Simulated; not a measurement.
Consider PtSe$_{2}$ in the CdI2 type structure (space group P-3m1, No. 164; a = 3.7348 Å, c = 5.2040 Å; layered, stacked along the Cartesian z axis; relaxed with 0.1 eV smearing).

Structures relaxed with r2SCAN+rVV10 (PAW, no spin-orbit coupling), earlier PAW set.

Base:

Simulated powder pattern, Cu Kα1, λ = 1.54056 Å (kinematic, ideal powder, no thermal factors, no anomalous dispersion; the 8 strongest lines at most, above 2 %, up to 2θ = 90°):

```json
[
 {"2θ (°)": "17.02", "I/Imax (%)": "53", "hkl": "(001)"},
 {"2θ (°)": "27.55", "I/Imax (%)": "18", "hkl": "(100)"},
 {"2θ (°)": "32.57", "I/Imax (%)": "100", "hkl": "(101)"},
 {"2θ (°)": "44.66", "I/Imax (%)": "56", "hkl": "(102)"},
 {"2θ (°)": "48.72", "I/Imax (%)": "36", "hkl": "(110)"},
 {"2θ (°)": "51.98", "I/Imax (%)": "19", "hkl": "(111)"},
 {"2θ (°)": "59.84", "I/Imax (%)": "18", "hkl": "(021)"},
 {"2θ (°)": "60.51", "I/Imax (%)": "17", "hkl": "(013)"}
]
```

Now apply this change: an isotropic linear strain of −0.49 %; the atoms relax in the strained cell.

Q: Predict the new powder pattern.

A: 
Simulated powder pattern, Cu Kα1, λ = 1.54056 Å (kinematic, ideal powder, no thermal factors, no anomalous dispersion; the 8 strongest lines at most, above 2 %, up to 2θ = 90°):

```
2θ (°)  d (Å)  I/Imax (%)    hkl
------  -----  ----------  -----
17.11   5.179          51  (001)
27.69   3.219          17  (100)
32.73   2.734         100  (101)
44.89   2.017          55  (012)
48.98   1.858          35  (110)
52.26   1.749          18  (111)
60.16   1.537          18  (021)
88.79   1.101          17  (122)
```

The indices refer to the base's conventional cell; one index is shown for lines that coincide.

Stability against distortions was not tested. The final runs are not spin-polarised.
